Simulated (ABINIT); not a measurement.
**A self-consistent single point of Ti2SnC (P6_3/mmc, 8 atoms in the cell) with ABINIT**

Method: PBEsol, norm-conserving pseudopotentials (PseudoDojo nc-sr-04 PBEsol standard) (plane waves; ABINIT 10.0.3).

This input was run:

```
# Ti2SnC, PseudoDojo nc-sr-04 PBEsol standard
pp_dirpath "./"
pseudos "Ti.upf, Sn.upf, C.upf"
acell 3*1.0 Angstrom
rprim
         3.1226172031    0.0000002029    0.0000000000
        -1.5613087772    2.7042657227    0.0000000000
         0.0000000000    0.0000000000   13.4897720000
natom 8
ntypat 3
znucl 22 50 6
typat 1 1 1 1 2 2 3 3
xred
         0.3333333333    0.6666666667    0.0813400000
         0.6666666667    0.3333333333    0.9186600000
         0.6666666667    0.3333333333    0.5813400000
         0.3333333333    0.6666666667    0.4186600000
         0.3333333333    0.6666666667    0.7500000000
         0.6666666667    0.3333333333    0.2500000000
         0.0000000000    0.0000000000    0.0000000000
         0.0000000000    0.0000000000    0.5000000000
ecut 42 Ha
ixc -116133
occopt 3
tsmear 0.05 eV
nband 53
kptopt 1
ngkpt 8 8 2
nshiftk 1
shiftk 0 0 0
nstep 80
tolvrs 1.0e-12
prtwf 0
prtden 0
enunit 1
```

Output, abridged:

```
 Symmetries : space group P6_3/m m c (#194); Bravais hP (primitive hexag.)

 -outvars: echo values of preprocessed input variables --------
            acell      1.8897261329E+00  1.8897261329E+00  1.8897261329E+00 Bohr
             ecut      4.20000000E+01 Hartree
           enunit           1
              ixc     -116133
         kptrlatt        8    0    0      0    8    0      0    0    2
          kptrlen      4.72071307E+01
            natom           8
            nband          53
            ngfft          36      36     150
             nkpt          20
            nstep          80
             nsym          24
           ntypat           3
           occopt           3
            rprim      3.1226172031E+00  2.0290000000E-07  0.0000000000E+00
                      -1.5613087772E+00  2.7042657227E+00  0.0000000000E+00
                       0.0000000000E+00  0.0000000000E+00  1.3489772000E+01
          spgroup         194
           tolvrs      1.00000000E-12
           tsmear      1.83746627E-03 Hartree
            typat      1  1  1  1  2  2  3  3
             xred      3.3333333333E-01  6.6666666667E-01  8.1340000000E-02
                       6.6666666667E-01  3.3333333333E-01  9.1866000000E-01
                       6.6666666667E-01  3.3333333333E-01  5.8134000000E-01
                       3.3333333333E-01  6.6666666667E-01  4.1866000000E-01
                       3.3333333333E-01  6.6666666667E-01  7.5000000000E-01
                       6.6666666667E-01  3.3333333333E-01  2.5000000000E-01
                       3.7007434154E-17  1.8503717077E-17  1.1102230246E-16
                       3.7007434154E-17  1.8503717077E-17  5.0000000000E-01
            znucl       22.00000   50.00000    6.00000

== DATASET  1 ==================================================================

 Real(R)+Recip(G) space primitive vectors, cartesian coordinates (Bohr,Bohr^-1):
 R(1)=  5.9008913  0.0000004  0.0000000  G(1)=  0.1694659  0.0978412  0.0000000
 R(2)= -2.9504460  5.1103216  0.0000000  G(2)= -0.0000000  0.1956824  0.0000000
 R(3)=  0.0000000  0.0000000 25.4919747  G(3)=  0.0000000  0.0000000  0.0392280
 Unit cell volume ucvol=  7.6872206E+02 bohr^3
 Angles (23,13,12)=  9.00000000E+01  9.00000000E+01  1.20000000E+02 degrees

 getcut: wavevector=  0.0000  0.0000  0.0000  ngfft=  36  36 150
         ecut(hartree)=     42.000   => boxcut(ratio)=   2.01696

12 -116133 2 -1 1586                          pspcod,pspxc,lmax,lloc,mmax
     nproj     2     2     2     0

12 -116133 3 -1 1630                          pspcod,pspxc,lmax,lloc,mmax
     nproj     2     2     2     2

12 -116133 1 -1 1248                          pspcod,pspxc,lmax,lloc,mmax
     nproj     2     2     0     0

   1.49307040E+04                                ecore*ucvol(ha*bohr**3)

_setup2: Arith. and geom. avg. npw (full set) are    9995.711    9995.687

--- !BeginCycle
solver: {iscf: 7, nstep: 80, nline: 4, wfoptalg: 0, }
tolerances: {tolvrs: 1.00E-12, }
...

     iter   Etot(hartree)      deltaE(h)  residm     vres2
 ETOT  1  -404.62697521140    -4.046E+02 2.205E-01 2.009E+04
 ETOT  2  -404.50443216492     1.225E-01 1.318E-01 1.075E+04
 ETOT  3  -406.72947193288    -2.225E+00 1.702E-02 4.158E+02
 ETOT  4  -406.76876979824    -3.930E-02 1.773E-02 6.770E+01
 ETOT  5  -406.77157408829    -2.804E-03 7.318E-03 5.674E+00
 ETOT  6  -406.77283688453    -1.263E-03 7.164E-03 1.104E+00
   [... 24 lines left out ...]
 ETOT 31  -406.77303972446    -5.855E-12 9.885E-05 2.024E-11
 ETOT 32  -406.77303972447    -1.052E-11 1.647E-04 8.490E-12
 ETOT 33  -406.77303972446     6.878E-12 8.722E-05 1.306E-12
 ETOT 34  -406.77303972446     3.240E-12 1.429E-04 4.769E-12
 ETOT 35  -406.77303972446     5.684E-13 7.654E-05 6.976E-13

 At SCF step   35       vres2   =  6.98E-13 < tolvrs=  1.00E-12 =>converged.

 Cartesian components of stress tensor (hartree/bohr^3)
  sigma(1 1)= -9.19766426E-05  sigma(3 2)=  0.00000000E+00
  sigma(2 2)= -9.19766421E-05  sigma(3 1)=  0.00000000E+00
  sigma(3 3)= -1.83831955E-04  sigma(2 1)= -6.19555751E-13

 ----iterations are completed or convergence reached----

 reduced coordinates (array xred) for    8 atoms
       0.333333333333      0.666666666667      0.081340000000
       0.666666666667      0.333333333333      0.918660000000
       0.666666666667      0.333333333333      0.581340000000
       0.333333333333      0.666666666667      0.418660000000
       0.333333333333      0.666666666667      0.750000000000
       0.666666666667      0.333333333333      0.250000000000
       0.000000000000      0.000000000000      0.000000000000
       0.000000000000      0.000000000000      0.500000000000
 cartesian forces (eV/Angstrom) at end:
    1      0.00000000000000    -0.00000000000000     0.00362789459779
    2      0.00000000000000     0.00000000000000    -0.00362789459779
    3     -0.00000000000000     0.00000000000000     0.00362789459779
    4     -0.00000000000000    -0.00000000000000    -0.00362789459779
    5     -0.00000000000000     0.00000000000000    -0.00000000000000
    6     -0.00000000000000    -0.00000000000000    -0.00000000000000
    7      0.00000000000000    -0.00000000000000    -0.00000000000000
    8      0.00000000000000    -0.00000000000000    -0.00000000000000
 frms,max,avg= 1.4810818E-03 3.6278946E-03   0.000E+00  0.000E+00  0.000E+00 e/A
 length scales=  1.889726132886  1.889726132886  1.889726132886 bohr
              =  1.000000000000  1.000000000000  1.000000000000 angstroms
 Fermi (or HOMO) energy (eV) =   9.00467   Average Vxc (eV)= -12.42129
 Eigenvalues (   eV  ) for nkpt=  20  k points:
 kpt#   1, nband= 53, wtk=  0.00781, kpt=  0.0000  0.0000  0.0000 (reduced coord)
 -47.70470  -47.70459  -47.61520  -47.61508  -24.39671  -24.39233  -23.97244  -23.96760
 -23.91202  -23.91202  -23.91197  -23.91197  -23.84242  -23.84242  -23.84237  -23.84237
 -12.74303  -12.74303  -12.74301  -12.74301  -12.69352  -12.69317  -12.51861  -12.51861
 -12.51858  -12.51858   -3.11125   -2.49743   -2.31949   -1.39392    2.74894    3.99335
   5.04828    5.98557    5.98557    6.01255    6.01255    6.29197    9.27802    9.27802
   9.28298    9.28773    9.28773    9.46747   10.22045   10.22045   10.37429   10.37429
  11.23149   11.23149   11.24879   11.24879   12.51132
 prteigrs : prtvol=0 or 1, do not print more k-points.

--- !EnergyTerms
comment             : Components of total free energy in Hartree
kinetic             :  1.95767309191028E+02
hartree             :  7.69996739533016E+01
xc                  : -8.28278577339784E+01
Ewald energy        : -2.96060919950078E+02
psp_core            :  1.94227598810589E+01
local_psp           : -2.43751691709212E+02
non_local_psp       : -7.63211375252906E+01
internal            : -4.06771863893170E+02
'-kT*entropy'       : -1.17583128866514E-03
total_energy        : -4.06773039724459E+02
total_energy_eV     : -1.10688573278413E+04
band_energy         : -3.92565777645542E+01
...

-Cartesian components of stress tensor (GPa)         [Pressure=  3.6069E+00 GPa]
- sigma(1 1)= -2.70604580E+00  sigma(3 2)=  0.00000000E+00
- sigma(2 2)= -2.70604578E+00  sigma(3 1)=  0.00000000E+00
- sigma(3 3)= -5.40852192E+00  sigma(2 1)= -1.82279565E-08

 Calculation completed.
```

The run converged in 35 iterations.

The starting cell comes from a database of computed structures (which also holds hypothetical and non-ambient phases and stackings), without a prior relaxation at this level. Its lattice was rescaled by a random factor within 2.5 % of one. Spin polarisation is off. With a pressure of about 4 GPa the cell is away from its equilibrium volume at this level.

Cost on one core of a shared machine: roughly 20 min.
